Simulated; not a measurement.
Step by step: formation energy of Al4C3 (R-3m) from the elements

This concerns the formation energy of Al4C3 (R-3m) from the elements. Reaction: 3 C (graphite) + 4 Al (fcc) → Al4C3 (R-3m). Negative: the products are lower in energy. The value is per atom of the solid.

Al4C3 (R-3m), 7 atoms in the cell. Conventional cell: a = 3.328 Å, b = 3.328 Å, c = 24.902 Å, α = 90.00°, β = 90.00°, γ = 120.00°.

Setting: static, neutral cells (PAW) whose structures rest at the PBE+D3(BJ) level. The program runs with its PAW set soft_1. Other levels take these structures. The lattices are those relaxed with PBE+D3(BJ), so at other levels the solids can be strained, which adds to the spread. A dispersion term (D3(BJ), or D4 for r2SCAN) was computed beside these levels and is taken off wherever the name lacks it.

Total energies of the cells in eV, at zero smearing width. They compare only within one column; the weights balance every element.

```csv
cell,atoms,weight,PBE,PBEsol
Al4C3 (R-3m),7,+4/3,-2903.46981,-2838.94332
C (graphite),4,−1,-1003.71747,-986.75990
Al (fcc),1,−16/3,-537.49687,-524.54779
```

PBE: 4/3 × (-2903.46981) − (-1003.71747) − 16/3 × (-537.49687) = -0.926 eV; dividing by 9.3333 atoms gives -0.10 eV/atom.

PBEsol: 4/3 × (-2838.94332) − (-986.75990) − 16/3 × (-524.54779) = -0.910 eV; dividing by 9.3333 atoms gives -0.10 eV/atom.

What follows from the PBE value: A formula unit of Al4C3 has 7 atoms, so it forms with -0.0992 × 7 = -0.694 eV, or -67.0 kJ/mol at 96.485 kJ/mol per eV.
